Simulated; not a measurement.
The reference is KTaO$_{3}$ in the cubic perovskite structure (space group Pm-3m, No. 221; a = 3.985 Å). Axes: x, y, z lie along the cube axes.

The values are results of PBEsol (PAW, no SOC), not measurements.

The change: a pure shear with ε_xy = ε_yx = 0.0067, atoms relaxed at fixed cell.

Task: Predict the stress tensor and what it implies for the stiffness.

Result: Stress of the strained cell less that of the base (GPa, compression positive):
```
   0.01   -1.34    0.00
  -1.34    0.01    0.00
   0.00    0.00    0.00
```

Then −Δσ/γ with γ = 2ε = 0.0134 gives relaxed-ion elastic constants: C66 ≈ 100 GPa.

No phonon test of stability was made.
